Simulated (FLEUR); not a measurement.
Input and output of a self-consistent single point for SiSe2 (Ibam, 6 atoms in the cell) (FLEUR).

Level of theory: LDA (Perdew-Zunger), all-electron FLAPW (FLEUR), scalar-relativistic valence run with FLEUR.

```yaml
crystal:
  lattice:
    - [-3.35598, 4.74878, 2.95081]
    - [3.35598, -4.74878, 2.95081]
    - [3.35598, 4.74878, -2.95081]
  atoms:
    - { symbol: Si, position: [0.75000, 0.75000, 0.00000] }
    - { symbol: Si, position: [0.25000, 0.25000, 0.00000] }
    - { symbol: Se, position: [0.37364, 0.68927, 0.06291] }
    - { symbol: Se, position: [0.62636, 0.31073, 0.93709] }
    - { symbol: Se, position: [0.12636, 0.18927, 0.31563] }
    - { symbol: Se, position: [0.87364, 0.81073, 0.68437] }
```

Reference input (self-consistent single point, DFT, PBE, all-electron FLAPW (FLEUR), scalar-relativistic valence): Kmax = 4.1 1/bohr; GmaxXC = 14.3 1/bohr; xcFunctional = pbe; jspins = 1; l_soc = F; mode = hist; fermiSmearingEnergy = 0.0001 Htr; mesh (inpgen div1-3) = 3 3 3; inpgen gamma flag = false; Gmax = 14.3 1/bohr; numbands = 0; maxIterBroyd = 99. This run's input differs from it in these lines:

```diff
@@ -18,2 +18,3 @@
 &comp jspins=1 /
+&exco xctyp='pz' /
 &kpt div1=3 div2=3 div3=3 /
@@ -30,3 +31,3 @@
       <coreElectrons ctail="T" frcor="F" kcrel="0" coretail_lmax="0"/>
-      <xcFunctional name="pbe" relativisticCorrections="F"/>
+      <xcFunctional name="pz" relativisticCorrections="F"/>
       <magnetism jspins="1"/>
```

The program printed (abridged):

```
 Iteration:     1   Distance:       7.09773468 me/bohr^3
 Iteration:     2   Distance:       6.53685017 me/bohr^3
 Iteration:     3   Distance:       2.88816643 me/bohr^3
 Iteration:     4   Distance:       1.37501558 me/bohr^3
 Iteration:     5   Distance:       1.07315311 me/bohr^3
   [... 7 lines left out ...]
 Iteration:    13   Distance:       0.00020556 me/bohr^3
 Iteration:    14   Distance:       0.00002357 me/bohr^3
 Iteration:    15   Distance:       0.00001906 me/bohr^3
 Iteration:    16   Distance:       0.00000339 me/bohr^3
 Reset of history
 Run finished successfully
 Stop message:
   Structural relaxation: new displacements generated

[file out, last iteration]
             iter=     17
[...]
          total density-effective poten   -1.6466676186E+04
          total charge density-energy d   -3.7900703292E+02
 Updated energy parameters for spin:           1
[...]
 fermi energy and band-weighting factors:

[...]
FERMIE:
          first approx. to ef    (T=0)  :   0.072526 htr   (energy of the highest occ. eigenvalue)
          number of occ. states  (T=0)  :        288
          first approx. to seigv (T=0)  : -70.323792 htr
          sum of weights of occ. states :  36.000000
          sum of semicore charge        :   0.000000 e
FERHIS:  Fermi-Energy by histogram:
          bandgap                     :   0.079285 htr
   [... lines left out ...]
          charge neutrality (T=0)     :   0.000000    (zero if the highest occ. eigenvalue is "entirely" occupied)
 Direct bandgap for spin            1 :    8.5689600955857273E-002  Htr
 ---->    free energy=                    -10286.4734936504 htr
   [... lines left out ...]
      extrapolation for T->0
 ---->    total electron energy=          -10286.4734936504 htr
 ***** TOTAL FORCES ON ATOMS *****
 TOTAL FORCE FOR ATOM TYPE=  1  X=  0.000   Y=  0.000   Z= -2.788
                       FX_TOT= 0.000000 FY_TOT= 0.000000 FZ_TOT= 0.000000
 TOTAL FORCE FOR ATOM TYPE=  2  X= -3.941   Y=  6.706   Z=  0.000
                       FX_TOT= 0.002692 FY_TOT=-0.003148 FZ_TOT= 0.000000
```

The run converged in 16 iterations. FLEUR gives forces in its relaxation mode, with a further iteration, so its stop message speaks of a relaxation. Against the reference run the largest force goes from 0.540 to 0.213 eV/Å and the gap on the mesh goes from 2.304 to 2.157 eV.

The starting cell comes from a database of computed structures (which also holds hypothetical and non-ambient phases and stackings), without a prior relaxation at this level. Its lattice was rescaled by a random factor within 2.5 % of one. Values depend on the basis (sphere radii, cutoffs, local orbitals), which need not be converged.

Cost on one core of a shared machine: roughly 3 min.
